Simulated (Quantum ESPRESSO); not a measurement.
## A self-consistent single point of P (Imma, 2 atoms in the cell) with Quantum ESPRESSO

Level of theory: LDA (PW92), PseudoDojo standard norm-conserving (LDA) pseudopotentials (plane waves; Quantum ESPRESSO).

Input:

```fortran
&control
   calculation = 'scf'
   outdir = './tmp'
   pseudo_dir = './'
   verbosity = 'high'
   tprnfor = .true.
   tstress = .true.
/
&system
   ibrav = 11
   A = 3.39317000
   B = 5.04542000
   C = 3.72904400
   nat = 2
   ntyp = 1
   ecutwfc = 50
   occupations = 'smearing'
   smearing = 'gaussian'
   degauss = 0.0073499
/
&electrons
   conv_thr = 1.0d-9
   mixing_beta = 0.4
/
ATOMIC_SPECIES
P     30.9738  P.upf
ATOMIC_POSITIONS alat
P     0.00000000   -1.11520054    0.05858691
P    -0.50000000    0.37173351    0.49090575
K_POINTS automatic
9 9 9  0 0 0
```

The program printed (abridged):

```
     G-vector sticks info
     --------------------
     sticks:   dense  smooth     PW     G-vecs:    dense   smooth      PW
     Sum         613     613    195                10305    10305    1813

     bravais-lattice index     =           11
     lattice parameter (alat)  =       6.4122  a.u.
     unit-cell volume          =     215.4106 (a.u.)^3
     number of atoms/cell      =            2
     number of atomic types    =            1
     number of electrons       =        10.00
     number of Kohn-Sham states=            9
     kinetic-energy cutoff     =      50.0000  Ry
     charge density cutoff     =     200.0000  Ry
     scf convergence threshold =      1.0E-09
     mixing beta               =       0.4000
     number of iterations used =            8  plain     mixing
     Exchange-correlation= SLA  PW   NOGX NOGC
                           (   1   4   0   0   0   0   0)

     crystal axes: (cart. coord. in units of alat)
               a(1) = (   0.500000   0.743467   0.549493 )
               a(2) = (  -0.500000   0.743467   0.549493 )
               a(3) = (  -0.500000  -0.743467   0.549493 )

     reciprocal axes: (cart. coord. in units 2 pi/alat)
               b(1) = (  1.000000  0.000000  0.909930 )
               b(2) = ( -1.000000  0.672525  0.000000 )
               b(3) = (  0.000000 -0.672525  0.909930 )

     ./P.upf
     Pseudo is Norm-conserving + core correction, Zval =  5.0
     Using radial grid of 1298 points,  6 beta functions with:

     atomic species   valence    mass     pseudopotential
     P                 5.00    30.97380     P ( 1.00)

      8 Sym. Ops., with inversion, found ( 4 have fractional translation)

     point group D_2h (mmm)
     there are  8 classes
   Cartesian axes

     site n.     atom                  positions (alat units)
         1        P      tau(   1) = (   0.0000000  -1.1152005   0.0585869  )
         2        P      tau(   2) = (  -0.5000000   0.3717335   0.4909057  )

   Crystallographic axes

     site n.     atom                  positions (cryst. coord.)
         1        P      tau(   1) = (  0.0533100 -0.7500000  0.8033100  )
         2        P      tau(   2) = ( -0.0533100  0.7500000  0.1966900  )

     number of k points=   125  Gaussian smearing, width (Ry)=  0.0073
                       cart. coord. in units 2pi/alat
        k(    1) = (   0.0000000   0.0000000   0.0000000), wk =   0.0027435
        k(    2) = (   0.0000000  -0.0747250   0.1011034), wk =   0.0109739
        k(    3) = (   0.0000000  -0.1494500   0.2022067), wk =   0.0109739
   [... 122 lines left out ...]

     Dense  grid:    10305 G-vectors     FFT dimensions: (  32,  32,  32)

     Initial potential from superposition of free atoms

     starting charge       9.9997, renormalised to      10.0000

     Self-consistent Calculation

     iteration #  1     ecut=    50.00 Ry     beta= 0.40
     Davidson diagonalization with overlap

---- Real-time Memory Report at c_bands before calling an iterative solver
            65 MiB given to the printing process from OS
            33 MiB allocation reported by mallinfo(arena+hblkhd)
------------------
     ethr =  1.00E-02,  avg # of iterations =  5.9

     Threshold (ethr) on eigenvalues was too large:
     Diagonalizing with lowered threshold

     Davidson diagonalization with overlap

---- Real-time Memory Report at c_bands before calling an iterative solver
            66 MiB given to the printing process from OS
            34 MiB allocation reported by mallinfo(arena+hblkhd)
------------------
     ethr =  1.66E-04,  avg # of iterations =  4.1

     total energy              =     -27.82259402 Ry
     estimated scf accuracy    <       0.01806338 Ry

     iteration #  2     ecut=    50.00 Ry     beta= 0.40
     Davidson diagonalization with overlap

---- Real-time Memory Report at c_bands before calling an iterative solver
            68 MiB given to the printing process from OS
            36 MiB allocation reported by mallinfo(arena+hblkhd)
------------------
     ethr =  1.81E-04,  avg # of iterations =  1.0

     total energy              =     -27.82143618 Ry
     estimated scf accuracy    <       0.00568865 Ry

     iteration #  3     ecut=    50.00 Ry     beta= 0.40
     Davidson diagonalization with overlap

---- Real-time Memory Report at c_bands before calling an iterative solver
            68 MiB given to the printing process from OS
            37 MiB allocation reported by mallinfo(arena+hblkhd)
------------------
     ethr =  5.69E-05,  avg # of iterations =  1.4

     total energy              =     -27.82160036 Ry
     estimated scf accuracy    <       0.00006573 Ry

   [... 3 blocks of this kind left out ...]

     iteration #  7     ecut=    50.00 Ry     beta= 0.40
     Davidson diagonalization with overlap

---- Real-time Memory Report at c_bands before calling an iterative solver
            69 MiB given to the printing process from OS
            38 MiB allocation reported by mallinfo(arena+hblkhd)
------------------
     ethr =  3.74E-10,  avg # of iterations =  2.2

     total energy              =     -27.82162675 Ry
     estimated scf accuracy    <          2.0E-09 Ry

     iteration #  8     ecut=    50.00 Ry     beta= 0.40
     Davidson diagonalization with overlap

---- Real-time Memory Report at c_bands before calling an iterative solver
            69 MiB given to the printing process from OS
            38 MiB allocation reported by mallinfo(arena+hblkhd)
------------------
     ethr =  2.01E-11,  avg # of iterations =  2.8

     End of self-consistent calculation

          k = 0.0000 0.0000 0.0000 (  1291 PWs)   bands (ev):

    -6.3917   6.7370   6.8254   7.0735   7.7468  11.3306  12.2225  13.9779
    15.0440

     occupation numbers
     1.0000   1.0000   1.0000   1.0000   1.0000   0.0000   0.0000   0.0000
     0.0000

          k = 0.0000-0.0747 0.1011 (  1294 PWs)   bands (ev):

    -6.2197   4.7632   7.0144   7.4332   8.5146  11.6324  12.0389  13.2646
    15.2660

     occupation numbers
     1.0000   1.0000   1.0000   1.0000   1.0000   0.0000   0.0000   0.0000
     0.0000

   [... 123 blocks of this kind left out ...]

     the Fermi energy is     9.8786 ev

!    total energy              =     -27.82162676 Ry
     estimated scf accuracy    <          6.5E-11 Ry
     smearing contrib. (-TS)   =      -0.00006546 Ry
     internal energy E=F+TS    =     -27.82156129 Ry

     The total energy is F=E-TS. E is the sum of the following terms:
     one-electron contribution =       8.75074516 Ry
     hartree contribution      =       1.19456365 Ry
     xc contribution           =      -8.25481709 Ry
     ewald contribution        =     -29.51205301 Ry

     convergence has been achieved in   8 iterations

     Forces acting on atoms (cartesian axes, Ry/au):

     atom    1 type  1   force =     0.00000000    0.00000000   -0.00771705
     atom    2 type  1   force =     0.00000000    0.00000000    0.00771705

     Total force =     0.010914     Total SCF correction =     0.000007

          total   stress  (Ry/bohr**3)                   (kbar)     P=      -30.32
  -0.00017824   0.00000000  -0.00000000          -26.22        0.00       -0.00
   0.00000000  -0.00023589   0.00000000            0.00      -34.70        0.00
  -0.00000000   0.00000000  -0.00020419           -0.00        0.00      -30.04

   JOB DONE.
```

The run converged in 8 iterations.

The starting cell comes from a database of computed structures (which also holds hypothetical and non-ambient phases and stackings), without a prior relaxation at this level. Its lattice was rescaled by up to half a per cent. With a pressure of about -3 GPa the cell is away from its equilibrium volume at this level.
